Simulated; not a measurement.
Time series of an NVE run of LiF (rock salt), cell Li32F32, begun in the crystal structure [in the run: it stayed crystalline; density 2.42 g/cm³, volume +9 % from the start crystal's]. These are r2SCAN (plane waves, PAW) values and carry that method's errors. Free energies are counted from the first row's. On the run's last frame a denser k-mesh moved the forces by 0.003 eV/Å rms, the static pressure by -0.09 GPa and the free energy by -1 meV/atom, which is about how far such values are converged.

| t (fs) | F − F0 (eV) | E_kin (eV) | P (GPa) | gap at the supercell's Γ (eV) |
|---|---|---|---|---|
| 0.0 | 0.000 | 7.323 | -0.31 | 8.11 |
| 42.0 | 0.450 | 6.874 | 0.05 | 7.89 |
| 84.0 | -0.683 | 8.004 | -1.54 | 7.94 |
| 126.0 | 0.199 | 7.123 | -0.42 | 7.79 |
| 168.0 | 0.713 | 6.610 | 0.43 | 7.17 |
| 210.0 | 0.978 | 6.348 | 1.02 | 7.98 |
| 252.0 | 0.262 | 7.058 | -0.52 | 8.01 |
| 294.0 | 0.176 | 7.146 | 0.22 | 8.23 |
| 336.0 | 0.564 | 6.760 | 0.42 | 7.71 |
| 378.0 | 0.597 | 6.726 | 0.18 | 8.20 |
| 420.0 | 0.122 | 7.204 | 0.00 | 7.62 |
| 462.0 | 0.724 | 6.598 | 0.92 | 8.28 |
| 504.0 | -0.196 | 7.516 | 0.53 | 8.02 |
| 546.0 | 0.253 | 7.071 | 0.62 | 8.10 |
| 588.0 | 0.472 | 6.848 | 0.17 | 7.86 |
| 630.0 | 0.263 | 7.060 | 0.17 | 8.47 |
| 672.0 | 0.419 | 6.904 | 0.08 | 8.08 |
| 714.0 | 0.565 | 6.758 | 0.48 | 8.07 |
| 756.0 | 0.303 | 7.020 | -0.12 | 8.33 |
| 798.0 | 0.451 | 6.872 | -0.26 | 8.04 |
| 840.0 | -0.069 | 7.388 | 0.45 | 8.20 |
| 882.0 | -0.102 | 7.421 | -0.25 | 8.29 |
| 924.0 | -0.016 | 7.338 | -0.05 | 7.86 |
| 966.0 | 0.318 | 7.004 | -0.37 | 8.41 |
| 1008.0 | 0.801 | 6.520 | 0.89 | 8.35 |
| 1050.0 | -0.561 | 7.884 | -0.64 | 8.30 |
| 1092.0 | 0.499 | 6.823 | 0.02 | 8.15 |
| 1134.0 | -0.453 | 7.771 | -0.31 | 8.39 |
| 1176.0 | -0.148 | 7.467 | 0.11 | 8.07 |
| 1218.0 | 0.246 | 7.073 | 0.44 | 8.32 |
| 1260.0 | -0.012 | 7.335 | 0.25 | 8.09 |
| 1302.0 | -0.310 | 7.629 | -0.18 | 8.19 |
| 1344.0 | -0.306 | 7.625 | -0.12 | 8.05 |
| 1386.0 | 0.864 | 6.457 | 0.47 | 7.84 |
| 1428.0 | -0.828 | 8.148 | -1.11 | 8.22 |
| 1470.0 | 0.513 | 6.806 | 0.16 | 7.72 |
| 1512.0 | -0.281 | 7.600 | 0.21 | 8.05 |
| 1554.0 | -0.089 | 7.408 | 0.23 | 7.76 |
| 1596.0 | 0.394 | 6.924 | 0.18 | 8.20 |
| 1638.0 | -0.424 | 7.741 | -0.42 | 8.32 |
| 1680.0 | 0.916 | 6.406 | 0.20 | 7.51 |
| 1722.0 | -0.712 | 8.028 | -0.16 | 8.25 |
| 1764.0 | 0.433 | 6.890 | 0.63 | 8.13 |
| 1806.0 | 0.959 | 6.359 | 0.45 | 8.22 |
| 1848.0 | -0.226 | 7.543 | 0.61 | 8.15 |
| 1890.0 | 0.331 | 6.988 | 0.12 | 8.13 |
| 1932.0 | 0.510 | 6.808 | 0.22 | 7.91 |
| 1974.0 | 0.313 | 7.005 | -0.43 | 8.13 |
| 2016.0 | -0.052 | 7.371 | -0.30 | 8.10 |
| 2058.0 | 0.320 | 6.998 | 0.57 | 8.18 |
| 2100.0 | 0.168 | 7.151 | 0.39 | 7.97 |

**Question.** Estimate the mean temperature and pressure of the run and judge its energy conservation.

**Answer.** With 3N − 3 = 189 degrees of freedom, T = 2⟨E_kin⟩/((3N − 3)k_B) = 881 ± 2 K over all steps; mean pressure 0.08 ± 0.04 GPa; F + E_kin drifts by -0.03 meV/atom per ps, negligible against the kinetic energy of about 7 eV in the 64-atom cell. The gap at the supercell's Γ point averages 8.12 eV.
